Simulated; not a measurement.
This concerns the energy of the reaction as written. Reaction: cell B → cell A. Negative: the products are lower in energy.

Cell A: a sheet of composition Sb4, 4 atoms, rectangular cell of 4.75 × 4.36 Å (20.7 Å²), symmetry Pmn2₁ within 0.02 Å, 3.2 Å thick under 16 Å of vacuum, in-plane vectors relaxed; planes from bottom to top: Sb2 × 2; a model cell; spin state with PBE: run without spin, k-point mesh 6×8×1.
```yaml
crystal:
  lattice:
    - [4.74619, 0.00000, 0.00000]
    - [0.00000, 4.36032, 0.00000]
    - [0.00000, 0.00000, 18.96399]
  atoms:
    - { symbol: Sb, position: [0.54444, 0.00000, 0.58355] }
    - { symbol: Sb, position: [0.95556, 0.50000, 0.56597] }
    - { symbol: Sb, position: [0.45556, 0.00000, 0.43403] }
    - { symbol: Sb, position: [0.04444, 0.50000, 0.41645] }
```

Cell B: a sheet of composition Sb4, 4 atoms, rectangular cell of 4.89 × 4.35 Å (21.3 Å²), symmetry Pmna within 0.02 Å, 2.8 Å thick under 16 Å of vacuum, in-plane vectors relaxed; planes from bottom to top: Sb2 × 2; a model cell; spin state with PBE: run without spin, k-point mesh 6×8×1.
```
CELL_PARAMETERS angstrom
      4.88702     0.00000     0.00000
      0.00000     4.35025     0.00000
      0.00000     0.00000    18.66399
ATOMIC_POSITIONS crystal
  Sb 0.54827 0.00000 0.57554
  Sb 0.95173 0.50000 0.57554
  Sb 0.45173 0.00000 0.42446
  Sb 0.04827 0.50000 0.42446
```

All numbers come from an electronic-structure code, plane waves with PAW, the program's default PAW set, cutoff 420 eV, 500 eV for r2SCAN. The structures are at rest with PBE; other levels are single points on them. HSE06 runs on coarser k-point meshes, mended by the PBE difference between the two meshes. Neutral cells; Fermi-Dirac smearing of at most 0.05 eV in the solids, energies taken to zero width. The lattices are those relaxed with PBE, so at other levels the solids can be strained, which adds to the spread. A dispersion term (D3(BJ), or D4 for r2SCAN) was computed beside these levels and is taken off wherever the name lacks it. Static lattices, no vibrational contributions. Spin-orbit coupling is left out. Cell A has symmetry Pmn2₁ within 0.02 Å and got no random move, so less symmetric positions, which may lie lower, weren't tried. Cell B has symmetry Pmna within 0.02 Å and got no random move; cell A is a less symmetric form of the same puckered sheet, with each plane buckled, and other distortions weren't tried.

**Question.** Give the value at the level r2SCAN.

**Answer.** 0.01 eV, for cell B → cell A.

**Question.** What do the other levels give, and how wide is the spread?

**Answer.** 
```csv
Method,value (eV),less r2SCAN
PBE,-0.02,-0.03
HSE06,0.00,-0.01
```

The levels shown span only 0.03 eV, too little to tell them apart.
